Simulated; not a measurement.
Faces of alpha quartz in 1x1 cells, as slabs relaxed from ideal cuts; for each face the lowest of the symmetric, stoichiometric cuts and spin starts that were computed. The slabs keep the symmetry of their cuts; real faces may buckle, or reconstruct in larger cells. No spin-orbit coupling, no Hubbard U.

The numbers are results of PBE (plane waves to 420 eV, PAW), not measurements.

```
face     cell area (Å²)  outermost plane spacing of the ideal cut (Å)  γ unrelaxed (J/m²)  γ relaxed (J/m²)  ionisation potential, top face (eV)
-------  --------------  --------------------------------------------  ------------------  ----------------  -----------------------------------
(0001)            21.83                                          0.71                3.07                 ?                                10.07
(10-10)           27.66                                          0.69                3.11              2.36                                    ?
(10-11)           35.24                                          0.59                2.65                 ?                                 9.27
```

Question: Some entries are withheld; supply them.

Answer: 
- (0001), γ relaxed (J/m²): 2.20
- (10-10), ionisation potential, top face (eV): 9.76
- (10-11), γ relaxed (J/m²): 2.05
